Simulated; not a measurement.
Start from ZrSiO$_{4}$ (space group I4_1/amd, No. 141; a = 6.623 Å, c = 5.989 Å).

All numbers come from r2SCAN/PAW, spin-orbit coupling left out, earlier PAW set.

For the base:

- Band gap = 5.25 eV
- Volume per atom = 10.95 Å³
- Smallest direct gap = 5.46 eV
- Gap character = indirect, Γ → P–N (33 % along)

Perturbation: every O is replaced by S, then cell and atoms are relaxed.

Tabulated Pauling electronegativity and covalent radius: O 3.44, 0.66 Å; S 2.58, 1.05 Å.

Question: How does this affect the band gap?

Answer: The band gap shrinks by 3.39 eV (5.25 eV → 1.86 eV).

Question: Predict the new volume per atom.

Answer: The volume per atom increases by 10.327 Å³ (10.95 Å³ → 21.27 Å³).

Question: Estimate the effect on the smallest direct gap.

Answer: The smallest direct gap decreases by 3.43 eV, from 5.46 eV to 2.03 eV.

Question: Predict the new gap character.

Answer: The gap character goes from indirect, Γ → P–N (33 % along) to indirect, Γ–Z (33 % along) → k = (0, 0, 0.200) in the run's primitive reciprocal basis.

Stability against distortions was not tested. As relaxed here, ZrSiS4 is a hypothetical phase, not in the database extracts checked.
